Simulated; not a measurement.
The parent structure is Pd in the fcc (Cu type) structure (space group Fm-3m, No. 225; a = 3.943 Å). Axes: x, y, z lie along the cube axes.

Method: DFT with PBE, PAW potentials and a 420 eV plane-wave cutoff, without spin-orbit coupling.

Base values:

* **Shortest interatomic distance**: 2.788 Å

One thing is altered: uniaxial stress, 5 GPa compression along x; all other stress components relax to zero.

Task: Estimate the effect on the energy relative to the base.

Result: The energy grows by 51 meV/atom.

Task: Predict the new shortest interatomic distance.

Result: The shortest interatomic distance decreases by 0.053 Å (2.788 Å → 2.735 Å).

Without a gap, meshes like the base's 20×20×20 leave anisotropic stresses uncertain by several tenths of a GPa, and small strain energies with them. Load acts through the strain it causes; cell and atoms are relaxed under it. Stability under load was not tested beyond the relaxation. The final runs are not spin-polarised. Under uniaxial stress, 5 GPa compression along x the cell changed shape so far that it is another structure.
